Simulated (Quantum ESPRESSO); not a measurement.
# A series of runs on CsPbBr3 (Pnma, 20 atoms in the cell)

```
CsPbBr3
1.0
    8.45808     0.00000     0.00000
    0.00000    11.88485     0.00000
    0.00000     0.00000     8.10513
Cs Pb Br
4 4 12
Direct
  0.43984   0.25000   0.51945
  0.56016   0.75000   0.48055
  0.06016   0.75000   0.01945
  0.93984   0.25000   0.98055
  0.00000   0.50000   0.50000
  0.50000   0.50000   0.00000
  0.50000   0.00000   0.00000
  0.00000   0.00000   0.50000
  0.99374   0.75000   0.55967
  0.00626   0.25000   0.44033
  0.50626   0.25000   0.05967
  0.49374   0.75000   0.94033
  0.20102   0.03170   0.80279
  0.79898   0.96830   0.19721
  0.29898   0.96830   0.30279
  0.70102   0.03170   0.69721
  0.70102   0.46830   0.69721
  0.29898   0.53170   0.30279
  0.79898   0.53170   0.19721
  0.20102   0.46830   0.80279
```

Base run A: PBE, PseudoDojo standard norm-conserving (PBE) pseudopotentials in Quantum ESPRESSO 7.5, self-consistent single point.

Its settings: ecutwfc = 65 Ry; occupations = fixed; potentials = {Cs: Cs.upf, Pb: Pb.upf, Br: Br.upf}; K_POINTS = automatic 2 1 2 0 0 0; nbnd = 90; conv_thr = 1e-09 Ry; mixing_beta = 0.5.

The starting cell comes from a database of computed structures (which also holds hypothetical and non-ambient phases and stackings), without a prior relaxation at this level. Its lattice was rescaled by a random factor within 2.5 % of one. Spin-orbit coupling is off.

ΔF is the free energy per atom less that of run A. 

Run A gave: pressure (GPa) 0.90; largest force (eV/Å) 0.215; gap on the mesh (eV) 2.001; iterations 11.

Runs:
- B: mixing_ndim = 2
- C: mixing_ndim = 4
- D: mixing_ndim = 6
- E: mixing_ndim = 12
- F: mixing_ndim = 16
- G: mixing_ndim = 20

### Question
Which runs reach the base run's state, and which is quickest in iterations?

### Answer
Runs B, C, D, E, F, G gave the same state as A (within 1 meV/atom). No single run is quickest: A, D, E, F and G tie at 11 iterations, and B and C take 12.

| run | ΔF (meV/atom) | pressure (GPa) | largest force (eV/Å) | gap on the mesh (eV) | iterations |
|---|---|---|---|---|---|
| A | 0.00 | 0.90 | 0.215 | 2.001 | 11 |
| B | 0.00 | 0.91 | 0.215 | 2.001 | 12 |
| C | 0.00 | 0.90 | 0.215 | 2.001 | 12 |
| D | 0.00 | 0.90 | 0.215 | 2.001 | 11 |
| E | 0.00 | 0.90 | 0.215 | 2.001 | 11 |
| F | 0.00 | 0.90 | 0.215 | 2.001 | 11 |
| G | 0.00 | 0.90 | 0.215 | 2.001 | 11 |
